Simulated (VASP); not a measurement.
Mg2Ge: energy against strain

Mg2Ge (antifluorite, Fm-3m, 21.395 Å³/atom and stress up to 0.05 GPa in the relaxed cell, cube axes along x, y and z) under an equal strain ε along x and y, with z held. PBEsol in VASP (plane waves, PAW), 480 eV, 8×8×8 Γ-centred mesh, Gaussian smearing 0.05 eV; ions are relaxed, or left where forces stay under 0.02 eV/Å, within the symmetry of each cell.

Here s stands for strain and y for E less E0.

| strain (%) | E less E0 (meV/atom) |
|---|---|
| -3.00 | ? |
| -1.50 | 4.76 |
| -1.00 | 2.21 |
| -0.50 | 0.63 |
| 0.00 | 0.00 |
| 0.50 | 0.28 |
| 1.00 | 1.46 |
| 1.50 | 3.48 |

The 7 complete rows are fitted with a parabola, y against s. Least squares gives y = 0.000 - 0.4064·s + 1.8319·s². Residuals (row less fit): 0.029, -0.028, -0.031, 0.000, 0.025, 0.034, -0.032; standard error 0.037 (degrees of freedom: 4). Twice the quadratic coefficient over the volume, 2 × 1.8319 meV × 10⁴ × 0.1602 / 21.395 Å³, is the elastic constants 2(C11 + C12) = 274 ± 2 GPa (± standard error of the fit, which holds the terms cut off).

**Question.** Predict the withheld y at s = -3.00 from the fit, and compare with the calculation.

**Answer.** y = 0.000 - 0.4064 × (-3.0) + 1.8319 × (-3.0)² = 17.706 meV/atom. The calculation gives 18.63 meV/atom, 0.924 meV/atom above the prediction (5.0 % of the range of y in the table). The row lies outside the fitted rows, so this is an extrapolation. From the scatter of the fitted rows alone, a prediction at this place has a standard error of 0.141 meV/atom, so the miss is 6.6 times that.

A polynomial of degree 3 through the 12 other runs of the series gives 18.62 there, so most of the miss is curvature that the fit leaves out. This level leaves no gap over 0.05 eV at strain -3.00, -1.50, -1.00, 1.00, 1.50 %. Rows are the converged runs of the series near zero and its far end, less any whose ions stayed unrelaxed beside relaxed ones; series whose fitted rows scatter by over a few per cent of the range, as at a crossing or softening among them, aren't shown in this form. Most that stay on the fit to the last digits aren't either.
